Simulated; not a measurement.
**WSe2: Se → Br**

Base system: WSe$_{2}$ in the 2H-MoS2 type structure (space group P6_3/mmc, No. 194; a = 3.279 Å, c = 12.786 Å; layered, stacked along the Cartesian z axis).

Now apply this change: Br takes the place of Se on all its sites; the structure is relaxed again.

Calculations: PBE-D3(BJ), PAW, 420 eV (without spin-orbit coupling), earlier PAW set. k-mesh 17×17×4 (Γ-centred); smearing 0.05 eV (Fermi–Dirac), for the changed cell.

| quantity | base | changed | shift |
|---|---|---|---|
| volume per atom | 19.84 Å³ | 20.61 Å³ | +0.77 Å³ |
| density | 9.53 g/cm³ | 9.23 g/cm³ | -0.30 g/cm³ |
| lattice parameter a | 3.279 Å | 3.175 Å | -0.104 Å |
| c/a ratio | 3.899 | 4.460 | +0.5605 |
| space group | P6_3/mmc (No. 194) | P6_3/mmc (No. 194) | – |
| shortest interatomic distance | 2.534 Å | 2.676 Å | +0.1426 Å |
| band gap | 0.87 eV | zero | – |

Cost of the whole job for the changed cell (relaxation, final SCF and bands): roughly 2.1 core-minutes.

With W present, leaving out spin-orbit coupling can change the band edges. Stability against distortions was not tested. As relaxed here, WBr2 is a hypothetical phase, not in the database extracts checked. No Hubbard U is applied, and correlation can decide whether such a compound is a metal. The final runs are not spin-polarised. WBr2 has a high density of states at the Fermi level and may be magnetic at this level.
